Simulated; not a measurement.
**A computed series for KI: response to strain**

Start from KI in the rock salt structure (space group Fm-3m, No. 225; a = 7.182 Å). Axes: x, y, z lie along the cube axes.

Strains are applied to the cell and any free atomic positions relax.

Computed with PBE (plane waves to 420 eV, PAW, without spin-orbit coupling).

Candidates:
(a) uniaxial strain ε_zz = +2.50 %
(b) uniaxial strain ε_zz = −1.50 %
(c) uniaxial strain ε_zz = +1.50 %

For the base:

```
Quantity   Result
--------  -------
Band gap  3.86 eV
```

Q: Order them by band gap, lowest first.

A: (a) uniaxial strain ε_zz = +2.50 % (3.80 eV), (c) uniaxial strain ε_zz = +1.50 % (3.82 eV), (b) uniaxial strain ε_zz = −1.50 % (3.89 eV)

With I present, leaving out spin-orbit coupling can change the band edges. Stability against distortions was not tested.

The program is a first-principles code.
